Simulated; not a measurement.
## A computed series for PbSe: point defects

Take an 8-atom supercell of PbSe in the rock salt structure (space group Fm-3m, No. 225) at its relaxed geometry as the base.

```xyz
8
Lattice="-6.2178 0.0000 0.0000 0.0000 0.0000 6.2178 0.0000 6.2178 0.0000" Properties=species:S:1:pos:R:3 pbc="T T T"
Se     0.0000     0.0000     0.0000
Se    -3.1089     3.1089     0.0000
Se    -3.1089     0.0000     3.1089
Se     0.0000     3.1089     3.1089
Pb    -3.1089     3.1089     3.1089
Pb     0.0000     0.0000     3.1089
Pb     0.0000     3.1089     0.0000
Pb    -3.1089     0.0000     0.0000
```

One neutral defect a cell, atoms relaxed at fixed cell.

Computed with PBE (PAW; 420 eV plane waves; no spin-orbit coupling).

```json
[
 {"change": "perfect supercell", "largest displacement of a host atom from its site in the perfect cell": "–", "pressure": "0.1 GPa"},
 {"change": "Se interstitial (started 2.69 Å from the nearest host atom), symmetric start", "largest displacement of a host atom from its site in the perfect cell": "0.26 Å", "pressure": "8.1 GPa"},
 {"change": "H interstitial (started 2.69 Å from the nearest host atom)", "largest displacement of a host atom from its site in the perfect cell": "0.15 Å", "pressure": "0.3 GPa"},
 {"change": "Pt on a Pb site", "largest displacement of a host atom from its site in the perfect cell": "0.61 Å", "pressure": "0.4 GPa"},
 {"change": "Sn on a Pb site", "largest displacement of a host atom from its site in the perfect cell": "0.13 Å", "pressure": "-0.2 GPa"},
 {"change": "Se vacancy, symmetric start", "largest displacement of a host atom from its site in the perfect cell": "0.00 Å", "pressure": "-1.4 GPa"}
]
```

In so small a cell the defect repeats every few ångströms: this is an ordered compound, not a dilute defect. A case with no gap was solved on a k-mesh chosen for an insulator, which is coarse for it. Defects with a symmetric start kept the site's symmetry and may sit on a saddle; the others started slightly shaken. The 0.00 Å of the Se vacancy is forced by symmetry: each neighbouring Pb lies midway between two vacancies and no atom of this cell is free to move, so it doesn't show that the atoms around an isolated vacancy stay put. Starting moments died away, wholly or in part, for Se interstitial (started 2.69 Å from the nearest host atom), Pt on a Pb site, Sn on a Pb site and Se vacancy; another magnetic solution may exist.
